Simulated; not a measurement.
zinc blende CdSe, (001) cell, strained to InP -1.0% (CdSe held in this type, which need not be the stable form; held in plane at the lattice of InP strained by -1 %): strain -4.76 and -4.76 % in plane, +6.32 % along the normal after relaxing.

```yaml
crystal:
  lattice:
    - [4.17260, 0.00000, 0.00000]
    - [0.00000, 4.17260, 0.00000]
    - [0.00000, 0.00000, 6.58750]
  atoms:
    - { symbol: Cd, position: [0.00000, 0.00000, 0.00000] }
    - { symbol: Se, position: [0.50000, 0.00000, 0.25000] }
    - { symbol: Cd, position: [0.50000, 0.50000, 0.50000] }
    - { symbol: Se, position: [0.00000, 0.50000, 0.75000] }
```

Values marked by level come from PBE (plane waves to 420 eV, PAW); r2SCAN (plane waves to 500 eV, PAW); HSE06 (plane waves to 420 eV, PAW). Geometries and values that name no level are of the first. Scalar-relativistic, without spin–orbit coupling; PBE gaps are too small against experiment. Its k-point mesh 8×8×5, Fermi–Dirac width 0.01 eV. HSE06 ran on meshes of its own (5×5×3); its edges and gaps are taken over the mesh and over extra points off it, mostly where PBE has its edges.

All levels ran on one geometry.

```tsv
level	mesh	gap (eV)	valence edge over the mean potential (eV)	conduction edge (eV)
PBE	8×8×5	0.40	0.73	1.13
r2SCAN	8×8×5	0.88	0.44	1.32
HSE06	5×5×3	1.32	0.16	1.48
```
